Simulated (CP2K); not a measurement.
# Worked example: self-consistent single point of Cs (Fm-3m, 1 atom in the cell) in CP2K

Level of theory: CP2K with PBE, GPW, DZVP-MOLOPT-SR-GTH basis, GTH-PBE potentials (GTH_POTENTIALS).

This input was run:

```
&GLOBAL
  PROJECT calc
  RUN_TYPE ENERGY_FORCE
  PRINT_LEVEL MEDIUM
&END GLOBAL
&FORCE_EVAL
  METHOD Quickstep
  STRESS_TENSOR ANALYTICAL
  &DFT
    BASIS_SET_FILE_NAME BASIS_MOLOPT
    POTENTIAL_FILE_NAME GTH_POTENTIALS
    &QS
      METHOD GPW
      EPS_DEFAULT 1E-10
    &END QS
    &MGRID
      CUTOFF 500
      REL_CUTOFF 50
      NGRIDS 5
    &END MGRID
    &SCF
      SCF_GUESS ATOMIC
      EPS_SCF 1E-6
      MAX_SCF 100
      ADDED_MOS 4
      &DIAGONALIZATION
        ALGORITHM STANDARD
      &END DIAGONALIZATION
      &MIXING
        METHOD BROYDEN_MIXING
        ALPHA 0.3
        NBUFFER 8
        BETA 1
      &END MIXING
      &SMEAR ON
        METHOD GAUSSIAN
        SIGMA [eV] 0.272
      &END SMEAR
    &END SCF
    &KPOINTS
      SCHEME MONKHORST-PACK 10 10 10
      GAMMA_CENTERED T
    &END KPOINTS
    &XC
      &XC_FUNCTIONAL PBE
      &END XC_FUNCTIONAL
    &END XC
    &PRINT
      &MO
        EIGENVALUES T
        OCCUPATION_NUMBERS T
        NDIGITS 8
        FILENAME mo
        &EACH
          QS_SCF 0
        &END EACH
        ADD_LAST NUMERIC
      &END MO
      &MULLIKEN ON
      &END MULLIKEN
    &END PRINT
  &END DFT
  &SUBSYS
    &CELL
      A 5.58378900 0.00000000 0.00000000
      B 2.79189400 4.83570300 0.00000000
      C 2.79189400 1.61190100 4.55914500
      PERIODIC XYZ
    &END CELL
    &COORD
      SCALED
      Cs       0.00000000     0.00000000     0.00000000
    &END COORD
    &KIND Cs
      BASIS_SET DZVP-MOLOPT-SR-GTH-q9
      POTENTIAL GTH-PBE-q9
    &END KIND
  &END SUBSYS
  &PRINT
    &FORCES ON
    &END FORCES
    &STRESS_TENSOR ON
    &END STRESS_TENSOR
  &END PRINT
&END FORCE_EVAL
```

The program printed (abridged):

```
 GLOBAL| Method name                                                        CP2K
 GLOBAL| Project name                                                       calc
 GLOBAL| Run type                                                   ENERGY_FORCE

 CELL| Volume [angstrom^3]:                                           123.103960
 CELL| Vector a [angstrom]:       5.584     0.000     0.000   |a| =     5.583789
 CELL| Vector b [angstrom]:       2.792     4.836     0.000   |b| =     5.583789
 CELL| Vector c [angstrom]:       2.792     1.612     4.559   |c| =     5.583789
 CELL| Angle (b,c), alpha [degree]:                                    60.000005
 CELL| Angle (a,c), beta  [degree]:                                    60.000006
 CELL| Angle (a,b), gamma [degree]:                                    60.000004
 CELL| Numerically orthorhombic:                                              NO
 CELL| Periodicity                                                           XYZ

 DFT| Spin restricted Kohn-Sham (RKS) calculation                            RKS
 DFT| Multiplicity                                                             2
 DFT| Number of spin states                                                    1
 DFT| Charge                                                                   0
 DFT| XC density smoothing                                                  NONE
 DFT| XC derivatives                                                          PW

 QS| Method:                                                                 GPW
 QS| Density plane wave grid type                        NON-SPHERICAL FULLSPACE
 QS| Number of grid levels:                                                    5
 QS| Density cutoff [a.u.]:                                                250.0
 QS| Multi grid cutoff [a.u.]: 1) grid level                               250.0
   [... lines left out ...]
 BRILLOUIN| Wavefunction type                                            COMPLEX
 BRILLOUIN| List of Kpoints [2 Pi/Bohr]                                      504
 BRILLOUIN| Number           Weight            X              Y              Z
 BRILLOUIN|     1           0.00200       -0.40000       -0.40000       -0.40000
 BRILLOUIN|     2           0.00200       -0.40000       -0.40000       -0.30000
 BRILLOUIN|     3           0.00200       -0.40000       -0.40000       -0.20000
   [... 501 lines left out ...]
 *******************************************************************************

 Extrapolation method: initial_guess

 Re-scaling the density matrix to get the right number of electrons
                  # Electrons              Trace(P)               Scaling factor
                            9                 9.000                        1.000

 Number of electrons:                                                          9
 Number of occupied orbitals:                                                  5
 Number of molecular orbitals:                                                 9

 Number of orbital functions:                                                 14
 Number of independent orbital functions:                                     14
 SCF WAVEFUNCTION OPTIMIZATION

  Step     Update method      Time    Convergence         Total energy    Change
     1 NoMix/Diag. 0.30E+00      -     0.49620899       -20.1544465111 -2.02E+01
     2 Broy./Diag. 0.30E+00      -     0.00166227       -20.1535020906  9.44E-04
     3 Broy./Diag. 0.30E+00      -     0.00992191       -20.1416900931  1.18E-02
     4 Broy./Diag. 0.30E+00      -     0.00063419       -20.1373526076  4.34E-03
     5 Broy./Diag. 0.30E+00      -     0.00027590       -20.1376065097 -2.54E-04
     6 Broy./Diag. 0.30E+00      -     0.00008583       -20.1368079567  7.99E-04
     7 Broy./Diag. 0.30E+00      -     0.00000821       -20.1366246881  1.83E-04
     8 Broy./Diag. 0.30E+00      -     0.00004480       -20.1366960830 -7.14E-05
     9 Broy./Diag. 0.30E+00      -     0.00000339       -20.1367429266 -4.68E-05
    10 Broy./Diag. 0.30E+00      -     0.00000587       -20.1367878038 -4.49E-05
    11 Broy./Diag. 0.30E+00      -     0.00000004       -20.1367937685 -5.96E-06
  *** SCF run converged in    11 steps ***

  Electronic density on regular grids:         -9.0000000000        0.0000000000
  Core density on regular grids:                8.9999999987       -0.0000000013
  Total charge density on r-space grids:       -0.0000000013
  Total charge density g-space grids:          -0.0000000013

  Overlap energy of the core charge distribution:               0.00000000000000
  Self energy of the core charge distribution:                -42.31421876608173
  Core Hamiltonian energy:                                      8.16697155115553
  Hartree energy:                                              17.15079334898742
  Exchange-correlation energy:                                 -3.13886670096739
  Smearing free energy correction:                             -0.00147320157827
  Fermi energy:                                                 0.05687076302854

  Total energy:                                               -20.13679376854634
  Total energy (extrapolated to sigma->0):                    -20.13605716775721

                     Mulliken Population Analysis

 #  Atom  Element  Kind  Atomic population                           Net charge
       1     Cs       1          9.000000                             -0.000000
 # Total charge                              9.000000                 -0.000000

 ENERGY| Total FORCE_EVAL ( QS ) energy [hartree]            -20.136792092369312

 FORCES| Atomic forces [hartree/bohr]
 FORCES|   Atom     x               y               z               |f|
 FORCES|      1  8.70488891E-15  6.95277326E-15  6.17909619E-17   1.11409140E-14
 FORCES| Sum     8.70488891E-15  6.95277326E-15  6.17909619E-17
 FORCES| Total atomic force                                       1.11409140E-14

 STRESS| Analytical stress tensor [bar]
 STRESS|                        x                   y                   z
 STRESS|      x        7.84930093740E+01   6.27547977836E-02   4.43744656673E-02
 STRESS|      y        6.27547977836E-02   7.84224857720E+01   2.49716063102E-02
 STRESS|      z        4.43744656673E-02   2.49716063102E-02   7.84021648872E+01
 STRESS| 1/3 Trace                                             7.84392200110E+01
```

The run converged in 11 iterations.

The starting cell comes from a database of computed structures (which also holds hypothetical and non-ambient phases and stackings), without a prior relaxation at this level. Values carry the incompleteness of an atom-centred basis.

Cost on one core of a shared machine: roughly 30 s.
